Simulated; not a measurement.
# Species added to surfaces of Pt (fcc)

Each row is the slab with the species less the slab without it and the free species; negative binds. Values in eV.

Plane-wave PAW calculations with the program, its default PAW set, cutoff 420 eV, 500 eV for r2SCAN. The structures are at rest with PBE, within the held lattices; other levels are single points on them. Neutral cells; Fermi-Dirac smearing of at most 0.10 eV in the solids, energies taken to zero width. The lattices are those relaxed with PBE, so at other levels the solids can be strained, which adds to the spread. Larger cells are relaxed from a start prepared with the learned potential CHGNet, on a coarser mesh till forces fall under 0.03 eV/Å, which some starts already meet. A dispersion term (D3(BJ), or D4 for r2SCAN) was computed beside these levels and is taken off wherever the name lacks it. The PAW files were made for PBE and serve at the other functionals too. Space groups of crystals are read within 0.01 Å. Static lattices, no vibrational contributions. Cells are local rest points, mostly with their start's symmetry. The runs are scalar-relativistic, without spin-orbit coupling. No correction for cell size. For some rows a cell is symmetric and got no random move, so less symmetric positions weren't tried.

```csv
system,PBE,r2SCAN,RPBE
"H on Pt(111), 7 Å² cell of 1 atoms a plane, bound to 3 Pt, above the top plane (from H2)",-0.42,-0.48,-0.25
"2 H on Pt(111), 61 Å² cell of 9 atoms a plane, bound to 3 Pt, above the top plane (from H2)",-0.92,-1.06,-0.59
"H on Pt(111), 61 Å² cell of 9 atoms a plane, bound to 3 Pt, above the top plane (from H2)",-0.47,-0.54,(withheld)
"2 H on Pt(111), 7 Å² cell of 1 atoms a plane, bound to 3 Pt, above the top plane and below the bottom plane (from H2)",-0.84,-0.97,-0.50
"Cl on Pt(111), 7 Å² cell of 1 atoms a plane, bound to 3 Pt, above the top plane (from Cl2)",0.38,0.24,0.73
```

### Question
Fill in the missing entries.

### Answer

- H on Pt(111), 61 Å² cell of 9 atoms a plane, bound to 3 Pt, above the top plane (from H2), RPBE: -0.31
